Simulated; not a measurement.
Reference: SrF2 (Fm-3m), PBEsol, rigid bands (plane waves, PAW, scalar-relativistic); axes and stresses refer to this cell.

```
SrF2
1.0
    0.00000     2.87888     2.87888
    2.87888     0.00000     2.87888
    2.87888     2.87888     0.00000
Sr F
1 2
Direct
  0.00000   0.00000   0.00000
  0.75000   0.75000   0.75000
  0.25000   0.25000   0.25000
```

Seebeck coefficient, p-type 1e19 cm⁻³: 652 μV/K
Seebeck coefficient, n-type 1e19 cm⁻³: -216 μV/K
electron conductivity mass: 0.52 mₑ

Question: Change: functional PBE, cell relaxed with it. What happens to Seebeck coefficient, p-type 1e19 cm⁻³, Seebeck coefficient, n-type 1e19 cm⁻³, electron conductivity mass?

Answer: Seebeck coefficient, p-type 1e19 cm⁻³ moves little, to 636 μV/K; Seebeck coefficient, n-type 1e19 cm⁻³ moves little, to -218 μV/K; electron conductivity mass moves little, to 0.52 mₑ.

Question: Change: functional r2SCAN on the same cell. What happens to Seebeck coefficient, p-type 1e19 cm⁻³, Seebeck coefficient, n-type 1e19 cm⁻³, electron conductivity mass?

Answer: Seebeck coefficient, p-type 1e19 cm⁻³ moves little, to 656 μV/K; Seebeck coefficient, n-type 1e19 cm⁻³ moves little, to -220 μV/K; electron conductivity mass increases to 0.53 mₑ.

Masses are for dilute carriers at 300 K, harmonic means over directions unless an axis is named. Seebeck coefficients are for the stated density at 300 K, with one relaxation time for all states and whether or not that doping can be reached. Spin-orbit coupling is left out unless a row names it.
